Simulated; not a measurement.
# H2O on the (10-10) surface of alpha quartz (every outer O closed by H; a constructed slab, bottom: O), one in a cell of 28 Å², started at the site 'over H at depth 0.9 Å'

Host crystal: alpha quartz, with a band gap (PBE, scalar-relativistic without spin-orbit coupling).

Calculation: PBE with D3(BJ) dispersion (plane waves to 420 eV, PAW).

Model: 30-atom slab, 12.2 Å thick at the start with caps and adatoms under the adsorbate (thin: gaps and levels are the slab's own), 4x4x1 mesh, Fermi-Dirac 0.01 eV, dipole correction, 13 atoms held, the rest relaxed; no symmetry held; no spin, no spin-orbit, no U. At the end no host atom lies within bonding distance. In D3-corrected PBE this state lies 0.06 eV over the lowest of the starts that converged ('top H').

- adsorption energy against H2O(g) = -0.65 eV
- gap of the slab on its k-mesh = 5.26 eV
- highest filled level below the top vacuum level = 7.81 eV
- change of the step from the bottom to the top vacuum level, against the clean slab = 1.00 eV
- energy released by relaxation = 1.57 eV
- height of the binding atom over the mean of the host atoms within 0.3 Å of the top one = 1.050 Å
- nearest host atoms of the binding atom = H at 1.62 Å, O at 2.63 Å, O at 2.75 Å
- largest move of a host atom = 1.73 Å
- caution = the clean host was not checked against rearrangement in a larger or rattled cell
- caution = the host itself rearranges in this cell, so the energy holds part of a reconstruction
- cost = very roughly 18 core-minutes

A negative adsorption energy means that the adsorbate is more stable on the surface than in its reference.
